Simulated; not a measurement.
Input for SrTiO3/SrHfO3 cubic perovskite (001) superlattice Hf3Sr8Ti5O24 on SrTiO3, with like interfaces (SrHfO3 held in this type, which need not be the stable form; untilted and non-polar, as the cell's symmetry holds it, where a distortion can lie lower):

Input:
```yaml
crystal:
  lattice:
    - [3.936474429, 0.0, 0.0]
    - [0.0, 3.936474429, 0.0]
    - [0.0, 0.0, 32.51088272]
  atoms:
    - { symbol: Sr, position: [0.0, 0.0, 0.0605409] }
    - { symbol: O, position: [0.5, 0.5, 0.0605409] }
    - { symbol: Ti, position: [0.5, 0.5, 0.1210817] }
    - { symbol: O, position: [0.5, 0.0, 0.1210817] }
    - { symbol: O, position: [0.0, 0.5, 0.1210817] }
    - { symbol: Sr, position: [0.0, 0.0, 0.1816226] }
    - { symbol: O, position: [0.5, 0.5, 0.1816226] }
    - { symbol: Ti, position: [0.5, 0.5, 0.2421635] }
    - { symbol: O, position: [0.5, 0.0, 0.2421635] }
    - { symbol: O, position: [0.0, 0.5, 0.2421635] }
    - { symbol: Sr, position: [0.0, 0.0, 0.3027044] }
    - { symbol: O, position: [0.5, 0.5, 0.3027044] }
    - { symbol: Ti, position: [0.5, 0.5, 0.3632452] }
    - { symbol: O, position: [0.5, 0.0, 0.3632452] }
    - { symbol: O, position: [0.0, 0.5, 0.3632452] }
    - { symbol: Sr, position: [0.0, 0.0, 0.4237861] }
    - { symbol: O, position: [0.5, 0.5, 0.4237861] }
    - { symbol: Ti, position: [0.5, 0.5, 0.484327] }
    - { symbol: O, position: [0.5, 0.0, 0.484327] }
    - { symbol: O, position: [0.0, 0.5, 0.484327] }
    - { symbol: Sr, position: [0.0, 0.0, 0.5448679] }
    - { symbol: O, position: [0.5, 0.5, 0.5448679] }
    - { symbol: Hf, position: [0.5, 0.5, 0.6106331] }
    - { symbol: O, position: [0.5, 0.0, 0.6106331] }
    - { symbol: O, position: [0.0, 0.5, 0.6106331] }
    - { symbol: Sr, position: [0.0, 0.0, 0.6763983] }
    - { symbol: O, position: [0.5, 0.5, 0.6763983] }
    - { symbol: Hf, position: [0.5, 0.5, 0.7421635] }
    - { symbol: O, position: [0.5, 0.0, 0.7421635] }
    - { symbol: O, position: [0.0, 0.5, 0.7421635] }
    - { symbol: Sr, position: [0.0, 0.0, 0.8079287] }
    - { symbol: O, position: [0.5, 0.5, 0.8079287] }
    - { symbol: Hf, position: [0.5, 0.5, 0.8736939] }
    - { symbol: O, position: [0.5, 0.0, 0.8736939] }
    - { symbol: O, position: [0.0, 0.5, 0.8736939] }
    - { symbol: Sr, position: [0.0, 0.0, 0.9394591] }
    - { symbol: O, position: [0.5, 0.5, 0.9394591] }
    - { symbol: Ti, position: [0.5, 0.5, 0.0] }
    - { symbol: O, position: [0.5, 0.0, 0.0] }
    - { symbol: O, position: [0.0, 0.5, 0.0] }
basis:
  ecutwfc: 420
  ecutrho_ratio: 4
  xc_grid: 2
kpoints:
  mp_grid: { grid: [6, 6, 1] }
hamiltonian:
  xc: pbe
  dispersion: none
  pseudopotentials: { kind: paw }
scf:
  n_extra_bands: 25
  occupations: { method: fermi_dirac, width: 0.01 }
output:
  forces: true
  stress: true
  eigenstates:
    kpoints:
      - [0, 0, 0]
      - [0, 0, 0.5]
      - [0.5, 0.5, 0]
      - [0.5, 0, 0]
      - [0, 0.5, 0]
    e_range: [-4.0, 6.0]
    localisation: true
relax:
  f_tol: 0.02
  max_steps: 60
  cell: { fix: [a, b, angles], stress_tol: 0.08 }
```

Computed with PBE (plane waves to 420 eV, PAW). No spin–orbit coupling; the runs are not spin-polarised. Its k-point mesh 6×6×1, Fermi–Dirac width 0.01 eV.

Question: What does the end of the output print (band table and long remarks left out, numbers rounded to eight decimals)?

Answer: 
```
SCF converged after 6 iterations
Free energy (F): -101701.709239 eV
Harris-Foulkes:  -101701.709239 eV  (|F-HF|=0.00e0)
Internal energy: -101701.709239 eV  (E = F + TS)
E sigma→0 (E₀):  -101701.709239 eV
Fermi energy:    11.497444 eV
--- Per-component energies (eV) ---
  E_band       = -1344.771196
  E_kinetic    = 8841.181736
  E_local      = -49438.381409  (includes V_loc(G=0)·N_el)
  E_nonlocal   = -945.785691
  E_hartree    = 21483.559443
  E_xc         = -4578.554518
  E_vxc        = -5008.999442  (∫ρ·V_xc dr)
  E_paw        = -51366.113671  (= ΣΔE_a)
  E_vpaw       = 2240.034400  (= ΣTr[D̂ρ^β])
  E_aug_tail   = 0.059673  (compensation charges beyond the density's cutoff)
  E_ewald      = -25697.674803
  E_smearing   = 0.000000  (= −TS)
  E_closure    = 0.000000  (closes the sum)
  Σ components = -101701.709239   (vs F -101701.709239, Δ=0.00e0)
--- Forces (eV/Å), atoms counted from 1 ---
  atom   1  Sr     0.00000000    0.00000000     0.00952829
  atom   2  O     0.00000000     0.00000000    -0.00917807
  atom   3  Ti    0.00000000     0.00000000    -0.00317866
  atom   4  O      0.00000000    0.00000000    -0.00021250
  atom   5  O     0.00000000     0.00000000    -0.00021250
  atom   6  Sr     0.00000000    0.00000000     0.00140054
  atom   7  O      0.00000000    0.00000000     0.00303853
  atom   8  Ti    0.00000000     0.00000000     0.00000000
  atom   9  O     0.00000000    0.00000000     0.00000000
  atom  10  O     0.00000000     0.00000000     0.00000000
  atom  11  Sr    0.00000000     0.00000000    -0.00140054
  atom  12  O     0.00000000     0.00000000    -0.00303853
  atom  13  Ti     0.00000000    0.00000000     0.00317866
  atom  14  O     0.00000000     0.00000000     0.00021250
  atom  15  O      0.00000000    0.00000000     0.00021250
  atom  16  Sr    0.00000000     0.00000000    -0.00952829
  atom  17  O      0.00000000    0.00000000     0.00917807
  atom  18  Ti     0.00000000    0.00000000     0.00167553
  atom  19  O     0.00000000     0.00000000    -0.00211031
  atom  20  O      0.00000000    0.00000000    -0.00211031
  atom  21  Sr     0.00000000    0.00000000     0.00198535
  atom  22  O      0.00000000    0.00000000     0.01922088
  atom  23  Hf    0.00000000     0.00000000    -0.00162615
  atom  24  O     0.00000000     0.00000000    -0.00589738
  atom  25  O      0.00000000    0.00000000    -0.00589738
  atom  26  Sr     0.00000000    0.00000000     0.00440972
  atom  27  O      0.00000000    0.00000000     0.00085931
  atom  28  Hf     0.00000000     0.00000000     0.00000000
  atom  29  O     0.00000000    0.00000000     0.00000000
  atom  30  O     0.00000000    0.00000000     0.00000000
  atom  31  Sr    0.00000000     0.00000000    -0.00440972
  atom  32  O     0.00000000     0.00000000    -0.00085931
  atom  33  Hf     0.00000000    0.00000000     0.00162615
  atom  34  O      0.00000000    0.00000000     0.00589738
  atom  35  O     0.00000000     0.00000000     0.00589738
  atom  36  Sr    0.00000000     0.00000000    -0.00198535
  atom  37  O     0.00000000     0.00000000    -0.01922088
  atom  38  Ti    0.00000000     0.00000000    -0.00167553
  atom  39  O      0.00000000    0.00000000     0.00211031
  atom  40  O     0.00000000     0.00000000     0.00211031
  max |Σ_I F_I| component: 7.37e-18 eV/Å
--- Stress (GPa, compression-positive) ---
       10.213977      0.000000       0.000000
       0.000000      10.213977      0.000000
        0.000000      0.000000      -0.010473
  P = ⅓ Tr σ = 6.8058 GPa (68.058 kbar)
--- Relaxed structure (4 steps of the walk, 3 accepted, 1 SCFs on fresh bases) ---
  F+E_penalty+E_count = -101701.70923898 eV   max|allowed force component| = 1.922e-2 eV/Å   (the final SCF, on the basis selected at the relaxed cell)
  cell:  # Å, volume = 503.0280 Å³
    - [3.93647443, 0.0, 0.0]
    - [0.0, 3.93647443, 0.0]
    - [0.0, 0.0, 32.46215234]
  atoms:
    - { symbol: Sr, position: [0.0, 0.0, 0.06056530] }
    - { symbol: O, position: [0.50000000, 0.50000000, 0.06029792] }
    - { symbol: Ti, position: [0.50000000, 0.50000000, 0.12085637] }
    - { symbol: O, position: [0.50000000, 0.0, 0.12089749] }
    - { symbol: O, position: [0.0, 0.50000000, 0.12089749] }
    - { symbol: Sr, position: [0.0, 0.0, 0.18158255] }
    - { symbol: O, position: [0.50000000, 0.50000000, 0.18153643] }
    - { symbol: Ti, position: [0.50000000, 0.50000000, 0.24216349] }
    - { symbol: O, position: [0.50000000, 0.0, 0.24216349] }
    - { symbol: O, position: [0.0, 0.50000000, 0.24216349] }
    - { symbol: Sr, position: [0.0, 0.0, 0.30274444] }
    - { symbol: O, position: [0.50000000, 0.50000000, 0.30279056] }
    - { symbol: Ti, position: [0.50000000, 0.50000000, 0.36347061] }
    - { symbol: O, position: [0.50000000, 0.0, 0.36342950] }
    - { symbol: O, position: [0.0, 0.50000000, 0.36342950] }
    - { symbol: Sr, position: [0.0, 0.0, 0.42376168] }
    - { symbol: O, position: [0.50000000, 0.50000000, 0.42402906] }
    - { symbol: Ti, position: [0.50000000, 0.50000000, 0.48499948] }
    - { symbol: O, position: [0.50000000, 0.0, 0.48482418] }
    - { symbol: O, position: [0.0, 0.50000000, 0.48482418] }
    - { symbol: Sr, position: [0.0, 0.0, 0.54420408] }
    - { symbol: O, position: [0.50000000, 0.50000000, 0.54517741] }
    - { symbol: Hf, position: [0.50000000, 0.50000000, 0.61124626] }
    - { symbol: O, position: [0.50000000, 0.0, 0.61108389] }
    - { symbol: O, position: [0.0, 0.50000000, 0.61108389] }
    - { symbol: Sr, position: [0.0, 0.0, 0.67633196] }
    - { symbol: O, position: [0.50000000, 0.50000000, 0.67654637] }
    - { symbol: Hf, position: [0.50000000, 0.50000000, 0.74216349] }
    - { symbol: O, position: [0.50000000, 0.0, 0.74216349] }
    - { symbol: O, position: [0.0, 0.50000000, 0.74216349] }
    - { symbol: Sr, position: [0.0, 0.0, 0.80799502] }
    - { symbol: O, position: [0.50000000, 0.50000000, 0.80778061] }
    - { symbol: Hf, position: [0.50000000, 0.50000000, 0.87308072] }
    - { symbol: O, position: [0.50000000, 0.0, 0.87324309] }
    - { symbol: O, position: [0.0, 0.50000000, 0.87324309] }
    - { symbol: Sr, position: [0.0, 0.0, 0.94012290] }
    - { symbol: O, position: [0.50000000, 0.50000000, 0.93914958] }
    - { symbol: Ti, position: [0.50000000, 0.50000000, -0.00067249] }
    - { symbol: O, position: [0.50000000, 0.0, -0.00049719] }
    - { symbol: O, position: [0.0, 0.50000000, -0.00049719] }
```

Cost: roughly 12 core-minutes.
